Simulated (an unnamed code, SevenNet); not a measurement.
# CsCl-type PdIn: properties by level of theory

```csv
level (code),lattice constant a (Å),bulk modulus B0 (GPa),formation enthalpy (eV/atom)
SevenNet-l3i5,[?],115,-0.500
RPBE (unnamed code),3.340,[?],-0.467
B3LYP (VWN-RPA form) (unnamed code),3.333,[?],-0.594
r²SCANh (unnamed code),3.259,136,-0.667
```

Task: Complete the blanks.

Result: 
- SevenNet-l3i5, lattice constant a (Å): 3.309
- RPBE (unnamed code), bulk modulus B0 (GPa): 95.1
- B3LYP (VWN-RPA form) (unnamed code), bulk modulus B0 (GPa): 104

Caveats: an element that serves as reference has a cell well above its measured volume (indium, with RPBE and B3LYP). The unnamed code's density-functional and Hartree–Fock values are scalar-relativistic unless marked +SOC, with PAW data made under PBE.

The crystal itself was run without spin with RPBE, B3LYP (VWN-RPA form), r²SCANh; a magnetic state was not tried in these runs.
